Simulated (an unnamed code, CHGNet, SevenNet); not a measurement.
# CoGe (C2/m, No. 12, 8 atoms in the cell; start mp-21237): properties by level of theory

```csv
level (code),volume per atom (Å³/atom),formation enthalpy (eV/atom)
CHGNet-r²SCAN,(withheld),-0.145
SevenNet-l3i5,(withheld),-0.254
LDA (unnamed code),12.48,-0.333
PBE (unnamed code),13.39,-0.205
PBE-D4 (unnamed code),(withheld),-0.274
```

**Question.** What belongs in the gaps?

**Answer.** 
- CHGNet-r²SCAN, volume per atom (Å³/atom): 12.98
- SevenNet-l3i5, volume per atom (Å³/atom): 13.43
- PBE-D4 (unnamed code), volume per atom (Å³/atom): 12.95

Caveats: the relaxation could not lower the start's symmetry, so the cell can be a saddle point above a distorted one (CHGNet-r²SCAN, SevenNet-l3i5, LDA, PBE, PBE-D4). The unnamed code's density-functional and Hartree–Fock values are scalar-relativistic unless marked +SOC, with PAW data made under PBE.

The crystal itself was run without spin with LDA, PBE, PBE-D4; a magnetic state was not tried in these runs.

Computed values are for the static lattice.

A start named mp-… is a Materials Project structure, which need not be a measured phase.
